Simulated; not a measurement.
**Converging the k-point mesh at a smearing width of 0.02 eV: NiSb (P3m1, 4 atoms in the cell)**

```
NiSb
1.0
    1.95911    -3.39327     0.00000
    1.95911     3.39327     0.00000
    0.00000     0.00000     5.11461
Ni Sb
2 2
Direct
  0.00000   0.00000   0.50978
  0.00000   0.00000   0.00000
  0.33333   0.66667   0.25000
  0.66667   0.33333   0.75000
```

Level of theory: PBE (plane waves, PAW).

Base settings: basis.ecutwfc = 30.9 Ry; kpoints.mp_grid.grid = 10 10 7; hamiltonian.xc = pbe; hamiltonian.pseudopotentials = {kind: paw} (the program's default PAW files); scf.occupations.method = gaussian; scf.occupations.width = 0.0073 Ry.

In this ladder: scf.occupations.width = 0.0015 Ry.

Only quantities that move along the ladder and can be compared are tabulated.

The count of work is k-points × plane waves × bands × iterations; it is no time. Core times come from one kind of shared machine, to one figure; runs under 30 s give none.

The starting cell has typed, rounded lattice constants, without a prior relaxation at this level. Its lattice was rescaled by up to half a per cent. One atom was moved a little off its site on purpose. Spin polarisation is off. In the base run, with a pressure of about 5 GPa the cell is away from its equilibrium volume at this level. The program's pressure includes its estimate of the finite-basis (Pulay) stress.

```tsv
kpoints.mp_grid.grid	free energy less the last step's (meV/atom)	pressure (GPa)	largest difference of a force vector from the last step's (eV/Å)	count of work / last	core time / last (rough)
4 4 3	-3.74	4.54	0.013	0.010	–
5 5 4	7.63	5.08	0.008	0.019	–
6 6 4	6.47	4.87	0.015	0.027	–
7 7 5	-1.71	4.64	0.004	0.036	–
9 9 6	-1.24	4.61	0.010	0.070	–
11 11 7	1.00	4.74	0.008	0.12	–
13 13 9	0.85	4.79	0.005	0.21	0.2
16 16 11	0.19	4.72	0.004	0.32	0.3
19 19 13	0.05	4.65	0.000	0.52	0.6
23 23 15	0.00	4.68	0.000	1.0	1
```

Coarsest kpoints.mp_grid.grid that holds the free energy within 5 meV/atom of the last step, with all finer ones: 7 7 5, at 0.036 of the last step's count of work; the step before is off by 6.5 meV/atom.

Coarsest kpoints.mp_grid.grid that holds the pressure within 0.05 GPa: not settled: the last two steps still differ by 0.03 GPa, over half the tolerance, so the ladder does not show it.

Keys are those of the program.
